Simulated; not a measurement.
Take PbTiO3 in the cubic perovskite structure (space group Pm-3m, No. 221; a = 3.9355 Å) as the base.

All numbers come from an electronic-structure code, r2SCAN, PAW, cutoff 500 eV, without spin-orbit coupling, earlier PAW set.

For the base:

- Width of the top valence band: 1.31 eV
- Density: 8.26 g/cm³
- Smallest direct gap: 1.93 eV

It is then changed as follows: hydrostatic tension (pressure −2 GPa).

### Question
Predict the new width of the top valence band, density and smallest direct gap.

### Answer
The width of the top valence band drops by 0.04 eV, from 1.31 eV to 1.27 eV; the density falls by 0.09 g/cm³ to 8.17 g/cm³; the smallest direct gap goes up by 0.013 eV (1.93 eV → 1.95 eV).

Spin-orbit coupling, missing from the scalar runs, can matter with Pb. Load acts through the strain it causes; cell and atoms are relaxed under it. Stability against distortions was not tested. The final runs are not spin-polarised. Many cubic perovskites are stable only at high temperature; tilts and polar distortions were not tested. This is not the structure that PbTiO3 has at room temperature and ambient pressure.
